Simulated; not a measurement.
Pressure series in ZnSiP2

Consider ZnSiP2 in the chalcopyrite structure (space group I-42d, No. 122).

ZnSiP2 is taken in the tetragonal space group I-42d (No. 122), the chalcopyrite structure, Pearson symbol tI16. Conventional cell: a = b = 5.419 Å, c = 10.540 Å, α = β = γ = 90.00°. Zn on 4a sees 4 P at 2.381 Å (tetrahedral). Si on 4b is coordinated by 4 P at 2.272 Å (tetrahedral). P on 8d sees 2 Si at 2.272 Å and 2 Zn at 2.381 Å (tetrahedral). (Neighbours: up to the widest gap in distance over summed covalent radii, below 1.35, at either atom; cation-cation and far metal-metal contacts left out.)
(The calculation used a cell of 8 atoms; values per cell refer to that cell.)

Cell and atoms are relaxed at each pressure.

Method: DFT with PBE, PAW potentials and a 420 eV plane-wave cutoff, spin-orbit coupling left out.

| pressure (GPa) | band gap (eV) |
|---|---|
| -2 | 1.41 |
| -1 | ? |
| 0 | 1.36 |
| 0.9 | 1.33 |
| 2.1 | 1.30 |
| 4.5 | 1.24 |
| 9 | 1.14 |
| 15 | 1.02 |

Q: Fit E_g = E₀ + αP + βP² to the rows shown and predict the withheld row.

A: Least squares on the printed values gives E₀ = 1.36 eV, α = -26.8 meV/GPa, β = 0.30 meV/GPa² (largest residual 0.00 eV); this predicts 1.38 eV, and the run gives 1.38 eV, in agreement.

Load acts through the strain it causes; cell and atoms are relaxed under it. Stability against distortions was not tested. Competing high-pressure phases were not computed.
